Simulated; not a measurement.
## 1T (CdI2-type) CaI2

Calculation: PBE-D4 (plane waves, PAW).

Run with plane-wave cutoff 500 eV, scalar-relativistic PAW data made under PBE.

Cell: relaxed at this level.

- volume per atom: 39.26 Å³/atom
- equilibrium lattice constant a: 4.437 Å
- c axis length: 6.909 Å

Spin–orbit coupling is not included.

Computed values are for the static lattice.
